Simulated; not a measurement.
We consider antifluorite Na2O, described by LDA (plane waves, PAW).

Settings: plane-wave cutoff 520 eV, 10×10×10 k mesh, Fermi–Dirac smearing 0.01 eV, scalar-relativistic PAW data made under PBE.

Equation-of-state points:

```json
[
 {"V (Å³/atom)": "12.367", "E − E_lowest (meV/atom)": "9.47", "P (GPa)": "4.06"},
 {"V (Å³/atom)": "12.630", "E − E_lowest (meV/atom)": "4.06", "P (GPa)": "2.56"},
 {"V (Å³/atom)": "12.893", "E − E_lowest (meV/atom)": "0.98", "P (GPa)": "1.21"},
 {"V (Å³/atom)": "13.157", "E − E_lowest (meV/atom)": "0.00", "P (GPa)": "0.01"},
 {"V (Å³/atom)": "13.420", "E − E_lowest (meV/atom)": "0.89", "P (GPa)": "-1.08"},
 {"V (Å³/atom)": "13.683", "E − E_lowest (meV/atom)": "3.48", "P (GPa)": "-2.05"},
 {"V (Å³/atom)": "13.946", "E − E_lowest (meV/atom)": "7.57", "P (GPa)": "-2.92"}
]
```

Fit the third-order Birch–Murnaghan equation and give B0 and B′.

V0 = 13.158 Å³/atom, B0 = 57.1 GPa, B′ = 4.4 (fit to the energies at full precision).

Measured, for comparison: equilibrium volume per atom 14.25 Å³/atom (room temperature, no zero-point or thermal correction; as tabulated in Shukla et al. (1998), arXiv:cond-mat/9803380). Computed (rounded) less measured: equilibrium volume per atom -7.6 %.
